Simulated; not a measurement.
**PtS2: response to strain**

Take PtS$_{2}$ in the CdI2 type structure (space group P-3m1, No. 164; a = 3.560 Å, c = 4.382 Å; layered; relaxed with 0.1 eV smearing) as the base. This functional pulls the layers much closer together than in the real crystal, so the out-of-plane response is that of the compressed stacking. Axes: x lies along a and z along c of the hexagonal cell.

Strains are applied to the cell and any free atomic positions relax; under biaxial strain the out-of-plane vector relaxes too.

All numbers come from Kohn–Sham DFT with the PBEsol-D3(BJ) functional, run with PAW and 420 eV plane waves, no SOC.

Candidates:
(a) biaxial strain −1.00 %, plane normal [001], relaxed out of plane
(b) biaxial strain −1.50 %, plane normal [001], relaxed out of plane
(c) biaxial strain −2.50 %, plane normal [001], relaxed out of plane

Question: Order them by out-of-plane strain, lowest first.

Answer: (a) biaxial strain −1.00 %, plane normal [001], relaxed out of plane (+1.15 %), (b) biaxial strain −1.50 %, plane normal [001], relaxed out of plane (+1.76 %), (c) biaxial strain −2.50 %, plane normal [001], relaxed out of plane (+3.08 %)

Whether these cells are dynamically stable was not tested. The final runs are not spin-polarised.
